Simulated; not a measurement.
Take MgS in the rock salt structure (space group Fm-3m, No. 225) as the base.

MgS is taken in the cubic space group Fm-3m (No. 225), the rock salt structure, Pearson symbol cF8. Lattice parameters: a = 5.155 Å, b = 5.155 Å, c = 5.155 Å, α = 90.00°, β = 90.00°, γ = 90.00°. Mg on 4b has 6 S at 2.578 Å (octahedral). S on 4a is coordinated by 6 Mg at 2.578 Å (octahedral). (Neighbours: up to the widest gap in distance over summed covalent radii, below 1.35, at either atom; cation-cation and far metal-metal contacts left out.)
(The calculation used a cell of 2 atoms; values per cell refer to that cell.)

The values are results of Kohn–Sham DFT with the PBE-D3(BJ) functional, run with PAW and 420 eV plane waves, no spin-orbit coupling, not measurements.

Free-standing slabs (2 atom(s) a layer) normal to the stacking axis with 15 Å of vacuum; in-plane cell relaxed.

One change was made to it. Results:

```tsv
quantity	base	after
in-plane lattice parameter a	6.888 bohr	6.722 bohr
excess energy per area of both faces (slab less bulk energy over the cell's area: twice a surface energy)	–	1.30 J/m²
gap character	–	indirect, k = (0, 1/3, 0) in the run's primitive reciprocal basis → M
```

Problem. What was done to the base?
(A) 1 layer
(B) 2 layers
(C) 3 layers

Solution. B, 2 layers. For comparison, the excess energy per area of both faces in the other runs: 3 layers gives 1.45 J/m²; 1 layer gives 1.56 J/m².

The excess energy carries the mismatch between the slab's and the bulk's meshes. Stability against distortions was not tested. The base started in Pnma and relaxed to Fm-3m at this level. Labels are those of the standard path for the cell's own space group.
